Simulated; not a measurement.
The reference is AgI in the zinc blende structure (space group F-43m, No. 216; a = 6.628 Å). Axes: x, y, z lie along the cube axes.

The values are results of DFT with PBE, PAW potentials and a 420 eV plane-wave cutoff, without spin-orbit coupling, not measurements.

Base values:

The valence-band top at Γ comes out as 0.00, 0.00, 0.00 eV.

It is then changed as follows: a free-standing slab of 3 layers (6 atoms, 2 a layer) is cut normal to [110], with 15 Å of vacuum and the in-plane cell held at bulk.

**Question.** What does the calculation give for the gap character and valence-band top at Γ after the change?

**Answer.** The gap character is direct at Γ; the valence-band top at Γ (three highest levels, from the VBM) goes from 0.00, 0.00, 0.00 eV to 0.00, -0.41, -0.41 eV.

Spin-orbit coupling, missing from the scalar runs, can matter with I. Stability against distortions was not tested. Labels are those of the standard path for the cell's own space group.
